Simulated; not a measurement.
Start of a relaxation of (GaSb)6/(InSb)6 zinc blende (001) superlattice on GaSb:

```xyz
24
Lattice="4.3996 0.0000 0.0000 0.0000 4.3996 0.0000 0.0000 0.0000 39.2912" Properties=species:S:1:pos:R:3 pbc="T T T"
Ga     0.0000     0.0000     0.0000
Sb     2.1998     0.0000     1.5503
Ga     2.1998     2.1998     3.1006
Sb     0.0000     2.1998     4.6508
Ga     0.0000     0.0000     6.2011
Sb     2.1998     0.0000     7.7514
Ga     2.1998     2.1998     9.3016
Sb     0.0000     2.1998    10.8519
Ga     0.0000     0.0000    12.4022
Sb     2.1998     0.0000    13.9525
Ga     2.1998     2.1998    15.5027
Sb     0.0000     2.1998    17.0530
In     0.0000     0.0000    18.7770
Sb     2.1998     0.0000    20.5010
In     2.1998     2.1998    22.2250
Sb     0.0000     2.1998    23.9490
In     0.0000     0.0000    25.6730
Sb     2.1998     0.0000    27.3970
In     2.1998     2.1998    29.1210
Sb     0.0000     2.1998    30.8450
In     0.0000     0.0000    32.5690
Sb     2.1998     0.0000    34.2930
In     2.1998     2.1998    36.0170
Sb     0.0000     2.1998    37.7409
```

Level of theory: PBE (plane waves to 420 eV, PAW). No spin–orbit coupling. Its k-point mesh 7×7×1, Fermi–Dirac width 0.01 eV.

Held fixed: cell quantities a, b, angles; free forces relaxed under 0.02 eV/Å.

Q: What does it relax into, and how much energy is released?

A: The energy falls by 0.052 eV, and the end has space group P-4m2, which the start had and the run cannot lower.

```xyz
24
Lattice="4.3996 0.0000 0.0000 0.0000 4.3996 0.0000 0.0000 0.0000 39.7518" Properties=species:S:1:pos:R:3 pbc="T T T"
Ga     0.0000     0.0000     0.0894
Sb     2.1998     0.0000     1.6420
Ga     2.1998     2.1998     3.1923
Sb     0.0000     2.1998     4.7427
Ga     0.0000     0.0000     6.2925
Sb     2.1998     0.0000     7.8422
Ga     2.1998     2.1998     9.3920
Sb     0.0000     2.1998    10.9417
Ga     0.0000     0.0000    12.4921
Sb     2.1998     0.0000    14.0425
Ga     2.1998     2.1998    15.5951
Sb     0.0000     2.1998    17.1363
In     0.0000     0.0000    18.9081
Sb     2.1998     0.0000    20.6687
In     2.1998     2.1998    22.4309
Sb     0.0000     2.1998    24.1933
In     0.0000     0.0000    25.9557
Sb     2.1998     0.0000    27.7181
In     2.1998     2.1998    29.4806
Sb     0.0000     2.1998    31.2429
In     0.0000     0.0000    33.0053
Sb     2.1998     0.0000    34.7675
In     2.1998     2.1998    36.5281
Sb     0.0000     2.1998    38.2999
```
